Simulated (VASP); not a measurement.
TlBr: stress against strain

TlBr (CsCl type, Pm-3m, 33.110 Å³/atom and stress up to 0.08 GPa in the relaxed cell, cube axes along x, y and z) under a strain ε along a cube axis (axis z), the other axes held. PBE in VASP (plane waves, PAW), 480 eV, 8×8×8 Γ-centred mesh, Gaussian smearing 0.05 eV; ions are relaxed, or left where forces stay under 0.02 eV/Å, within the symmetry of each cell. Stress is positive for a compressed cell.

Here s stands for strain and y for stress zz.

```
strain (%)  stress zz (GPa)
----------  ---------------
-3.00                     ?
-1.50                  0.64
-1.00                  0.45
-0.50                  0.26
0.00                   0.08
0.50                  -0.10
1.00                  -0.27
1.50                  -0.44
```

Using a straight line, estimate the missing y at s = -3.00 from the other rows, showing the fit.

Means: s 0, y 0.089. About the means, the sum of products is -2.5200 and the sum of squares of s is 7.0000; the slope is their ratio. Least squares gives y = 0.089 - 0.3600·s. Residuals (row less fit): 0.011, 0.001, -0.009, -0.009, -0.009, 0.001, 0.011; standard error 0.010 (degrees of freedom: 5). The slope gives the elastic constant C11 = 36.0 ± 0.4 GPa (± standard error of the fit, which holds the terms cut off). At the withheld row, y = 0.089 - 0.3600 × (-3.0) = 1.169 GPa. The calculation gives 1.25 GPa, 0.081 GPa above the prediction (4.8 % of the range of y in the table). The row lies outside the fitted rows, so this is an extrapolation. From the scatter of the fitted rows alone, a prediction at this place has a standard error of 0.015 GPa, so the miss is 5.4 times that.

A polynomial of degree 2 through the 12 other runs of the series gives 1.25 there, so most of the miss is curvature that the fit leaves out. The primitive cell can neither tilt nor turn polar against its symmetry, as such crystals can under strain. Spin-orbit coupling is left out, which can shift these values for the heavy elements here. Rows are the converged runs of the series near zero and its far end, less any whose ions stayed unrelaxed beside relaxed ones; series whose fitted rows scatter by over a few per cent of the range, as at a crossing or softening among them, aren't shown in this form. Most that stay on the fit to the last digits aren't either.
